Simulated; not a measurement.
We consider CsCl-type NiAl, described by PBE (PAW).

Run with plane-wave cutoff 520 eV, 22×22×22 k mesh, Fermi–Dirac smearing of width 0.07 eV, no spin polarisation, scalar-relativistic PAW data made under PBE.

Computed at the level's own relaxed cell.

Hill averages of the elastic tensor: K = 159.4 GPa, G = 72.4 GPa. Volume 12.107 Å³/atom, mean atomic mass 42.837 u.

Q: Work out the density, the sound velocities of a polycrystal and the elastic Debye temperature, and Pugh's ratio at this level.

A: ρ = 1.66054 × 42.837/12.107 = 5.875 g/cm³. v_l = √[(K + 4G/3)/ρ] = 6.600 km/s and v_t = √(G/ρ) = 3.510 km/s. The mean follows from 3/v_m³ = 1/v_l³ + 2/v_t³: v_m = 3.922 km/s. Θ_D = (ħ/k_B) v_m (6π²/V)^(1/3) = 76.38 K Å s/km × 3.922 × 1.6975 Å⁻¹ = 509 K, counting all atoms of the cell. K/G = 2.20, to be set beside Pugh's rough bound of 1.75 between brittle and ductile metals.

The program is a quantum-chemistry and plane-wave code.
